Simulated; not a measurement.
# Step by step: energy of one form of BeS over another

Subject: the energy of one form of BeS over another. The value is E(A) − E(B), in meV per atom.

A: BeS (rock salt, Fm-3m), 2 atoms in the cell; this is a structure built by hand that this text hasn't matched to a measured one.
```
CELL_PARAMETERS angstrom
      0.00000     2.31459     2.31459
      2.31459     0.00000     2.31459
      2.31459     2.31459     0.00000
ATOMIC_POSITIONS crystal
  S  0.00000 0.00000 0.00000
  Be 0.50000 0.50000 0.50000
```

B: BeS (zinc blende, F-43m), 2 atoms in the cell. Conventional cell: a = b = c = 4.8761 Å, α = β = γ = 90.00°.

The program with PAW potentials; structures come from PBE relaxations, nuclei static, no net charge. The program runs with its default PAW set. Other levels take these structures. The lattices are those relaxed with PBE, so at other levels the solids can be strained, which adds to the spread. A dispersion term (D3(BJ), or D4 for r2SCAN) was computed beside these levels and is taken off wherever the name lacks it. No phonons were computed, so the higher form may be unstable once its symmetry is let go.

Total energies of the cells in eV, at zero smearing width. They compare only within one column; the weights balance every element.

| cell | atoms | weight | PBE | PBE+D3(BJ) |
|---|---|---|---|---|
| A: BeS (rock salt) | 2 | +1 | -995.84057 | -996.53182 |
| B: BeS (zinc blende) | 2 | −1 | -996.96566 | -997.55836 |

PBE: (-995.84057) − (-996.96566) = 1.125 eV; dividing by 2 atoms gives 563 meV/atom.

PBE+D3(BJ): (-996.53182) − (-997.55836) = 1.027 eV; dividing by 2 atoms gives 513 meV/atom.

What follows from the PBE value: Against the thermal energy at 300 K, k_BT = 25.9 meV, the difference of 562.5 meV per atom is 22 k_BT. To turn the order at 1000 K, where k_BT = 86.2 meV, the higher one would need 6.5 k_B per atom more entropy.
